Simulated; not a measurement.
wurtzite CdS, (10-10) cell, strained to InAs (held in plane at the lattice of InAs): strain +4.08 and +5.02 % in plane, -4.38 % along the normal after relaxing.

```
CELL_PARAMETERS angstrom
      4.36776     0.00000     0.00000
      0.00000     7.17174     0.00000
      0.00000     0.00000     6.94941
ATOMIC_POSITIONS crystal
  Cd 0.00000 0.00418 0.00019
  S  0.00000 0.37182 0.01200
  Cd 0.50000 0.50418 0.16648
  S  0.50000 0.87182 0.15466
  Cd 0.50000 0.00418 0.50019
  S  0.50000 0.37182 0.51200
  Cd 0.00000 0.50418 0.66648
  S  0.00000 0.87182 0.65466
```

Values marked by level come from PBE (plane waves to 420 eV, PAW); PBE with spin-orbit coupling (plane waves to 420 eV, PAW); HSE06 (plane waves to 420 eV, PAW); HSE06 with spin-orbit coupling (plane waves to 420 eV, PAW). Geometries and values that name no level are of the first. Values not marked SOC have no spin–orbit coupling; PBE gaps are too small against experiment. Its k-point mesh 7×5×5, Fermi–Dirac width 0.01 eV. HSE06 ran on meshes of its own (5×3×3, 4×3×3); its edges and gaps are taken over the mesh and over extra points off it, mostly where PBE has its edges.

All levels ran on one geometry.

```tsv
level	mesh	gap (eV)	valence edge over the mean potential (eV)	conduction edge (eV)
PBE	7×5×5	0.76	0.72	1.49
HSE06	5×3×3	1.74	0.09	1.83
PBE+SOC	7×5×5	0.76	0.72	1.48
HSE06+SOC	4×3×3	1.74	0.10	1.84
```
